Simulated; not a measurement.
## Amorphous Si₂₄O₅₀Zr

It comes from a melt-quench run on a machine-learned potential (CHGNet), relaxed afterwards by DFT. O atoms were pushed apart under 1.9 Å during the dynamics, to hinder bonds among them. The hot cell started wider than the set density and was brought back towards it in steps. It is the lowest in DFT energy of 2 quenches. It is a model cell: composition and starting density were chosen by hand, and all elements were melted together. No dispersion term was used.

Methods: PBE, scalar-relativistic without spin-orbit coupling; r2SCAN, scalar-relativistic without spin-orbit coupling; HSE06, scalar-relativistic without spin-orbit coupling. Geometry, pressure, stress and energy are those of the PBE run. Its sampling: a 2×2×2 Γ-centred mesh; Fermi-Dirac width 0.02 eV; no spin polarisation. Other functionals are single points at the zone centre (r2SCAN at 500 eV; exact exchange cut at the cell's faces), free to take moments where seeds were set. At PBE the levels at both edges of the gap are localised (band-tail or defect states), and the nearest spread-out levels lie 5.7 eV apart at the zone centre.

The number of atoms in the cell comes out as 75 and the density (held, not predicted) is 2.31 g/cm³. The volume per atom is 15.02 Å³. The pressure on a 2×2×2 Γ-centred mesh is 2.36 GPa. The largest force and stress component on that mesh (the relaxation ran on the zone centre alone) is 0.03 eV/Å and 2.4 GPa. The energy relative to alpha cristobalite + ZrSiO4 (I4_1/amd) (lowest mix at this level among the phases computed, not always the ambient ones) comes out as 9.8 kJ/mol of atoms. The gap between localised states on a 2×2×2 Γ-centred mesh (PBE) is 4.94 eV, the gap between localised states at the zone centre (PBE) comes out as 4.94 eV and the gap between localised states at the zone centre (r2SCAN) is 5.54 eV. The gap between localised states at the zone centre (HSE06) is 6.74 eV.

Bonds are counted up to Si-Si 2.60 Å, Si-O 1.90 Å, Si-Zr 2.93 Å, O-O 1.58 Å, O-Zr 2.65 Å, Zr-Zr 3.41 Å. Two cations that share two anions don't count as bonded, nor two that share one unless they lie closer than Si-Si 2.38 Å, Si-Zr 2.85 Å, Zr-Zr 3.32 Å.

- Mean coordination of Si by anions = 4.00 (24 with 4)
- Mean coordination of O = 2.00 (50 with 2)
- Mean coordination of Zr by anions = 4.00 (1 with 4)
- Mean Si-O bond = 1.632 Å (spread 0.018 Å, 96 counted)
- Mean O-Zr bond = 1.958 Å (spread 0.020 Å, 4 counted)

Its density started from a set value of 2.31 g/cm³. The simulated quench (nominally 320 K/ps over its main leg) is rapid and tends to freeze in more defects than a deposited or slowly cooled glass has. Values belong to this one cell and scatter from quench to quench. The volume was held where the preparation left it and the shape relaxed, at a PBE pressure of 2.4 GPa. Stress components on the final sampling reach 2.4 GPa.
